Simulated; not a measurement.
Abridged output:

```
Relaxation: its limit of steps is 50 (relax.max_steps)
Pseudopotential: N, paw, valence charge 5
Pseudopotential: Nb, paw, valence charge 13
Crystal: 2 atoms, lattice volume = 21.136 Å³
Basis set: ecut = 500 eV, 535 PW (Γ), exchange–correlation on 96×96×96 points (64 copies of the dense FFT grid, shifted against one another)
Bands: 13, of which v1, the nominal top of the filled ones, is band 9 counted from 1 (8 counted from 0)
Symmetry: 16 space group operations
k-points: 936 of 12167
Functional: x = r2scan, c = r2scan; τ floored in thin density (d = 2e-4 eV/Å³)
SCF iter   1: F=—  HF=-4951.458480 eV  |F-HF|=—  |Δ(HF+E_count)|=         —  Δρ=1.13e-1  dr2=3.63e0  dr2_τ=4.50e-1  ethr=3.10e-3  ⟨swp⟩=5.1  Hψ=138120  notcnv=0  defer=20
SCF iter   2: F=—  HF=-4950.717163 eV  |F-HF|=—  |Δ(HF+E_count)|=   7.41e-1  Δρ=4.46e-2  dr2=3.40e-1  dr2_τ=1.10e-1  ethr=3.10e-3  ⟨swp⟩=2.2  Hψ=34520  notcnv=0  defer=1223
SCF 1 converged in 9 iterations: F = -4950.682684 eV  dr2 = 5.11e-12
relax step   1: F+E_penalty+E_count = -4950.68268410 eV  Δ(F+E_penalty+E_count) = +0.000e0 eV  max|allowed force component| = 1.341e-29 eV/Å  Δτ_max = 0.0000 Å  (9 SCF iters, accepted)
Crystal: 2 atoms, lattice volume = 21.136 Å³
Bands: 17, of which v1, the nominal top of the filled ones, is band 9 counted from 1 (8 counted from 0)
SCF iter   1: F=—  HF=-4950.682684 eV  |F-HF|=—  |Δ(HF+E_count)|=         —  Δρ=1.67e-7  dr2=5.11e-12  dr2_τ=5.90e-13  ethr=1.00e-12  ⟨swp⟩=1.0  Hψ=77738  notcnv=0  defer=929
SCF iter   2: F=-4950.682684 eV  HF=-4950.682684 eV  |F-HF|=2.73e-12  |Δ(HF+E_count)|=    0.00e0  Δρ=1.20e-7  dr2=2.11e-12  dr2_τ=5.71e-13  ethr=1.00e-12  ⟨swp⟩=3.0  Hψ=35950  notcnv=0
SCF 2 converged in 2 iterations: F = -4950.682684 eV  dr2 = 2.11e-12
SCF converged after 2 iterations
Free energy (F): -4950.682684 eV
Internal energy: -4950.653264 eV  (E = F + TS)
E sigma→0 (E₀):  -4950.667974 eV
Entropy (-TS):   -0.029420 eV (-14.710 meV/atom)
Fermi energy:    20.813864 eV
--- Forces (eV/Å), atoms counted from 1 ---
  atom   1  N      0.00000000     0.00000000    -0.00000000
  atom   2  Nb     0.00000000     0.00000000    -0.00000000
--- Stress (GPa, compression-positive) ---
        2.300603       0.000000       0.000000
        0.000000      11.817090       0.000000
        0.000000       0.000000       2.300603
  P = ⅓ Tr σ = 5.4728 GPa (54.728 kbar)
--- Relaxed structure (1 steps of the walk, 1 accepted, 0 SCFs on fresh bases) ---
  atoms:
    - { symbol: N, position: [0.0, 0.0, 0.0] }
    - { symbol: Nb, position: [0.5, 0.5, 0.5] }
```

Task: What was computed, and what are the main results?

Result: NbN, 2 atoms in the cell, with DFT with r2SCAN, PAW potentials and a 500 eV plane-wave cutoff, no spin-orbit coupling, earlier PAW set. The last SCF converged to F = -4950.682684 eV, or -2475.3413 eV per atom, at a pressure of 5.47 GPa. The total energy compares only with runs of the same code, potentials and settings.

The cells carry an imposed strain or load. No phonon test of stability was made. All final runs are without spin polarisation. The cell was made from NbN in the rock salt structure (space group Fm-3m, No. 225) by this change: uniaxial strain ε_yy = −1.57 %.

Keys are those of the program.
